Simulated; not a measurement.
**A computed series for CdSe: element substitutions**

Take CdSe in the wurtzite structure (space group P6_3mc, No. 186; a = 4.302 Å, c = 7.021 Å) as the base.

Each row replaces one element on all its sites; cell and atoms are relaxed.

Method: PBEsol, no spin-orbit coupling, earlier PAW set.

| case | band gap | density |
|---|---|---|
| base | 0.54 eV | 5.65 g/cm³ |
| Cd → In | ___ | 5.25 g/cm³ |
| Se → S | 1.09 eV | 4.85 g/cm³ |
| Cd → Sn | 0.33 eV | ___ |

Task: What belongs in the blanks?

Result: 
- Cd → In, band gap: zero
- Cd → Sn, density: 5.02 g/cm³

Whether these cells are dynamically stable was not tested. As relaxed here, InSe and SnSe are hypothetical phases, not in the database extracts checked. The final runs are not spin-polarised. InSe and SnSe changed shape or symmetry markedly on relaxing and may have left the parent's structure type.
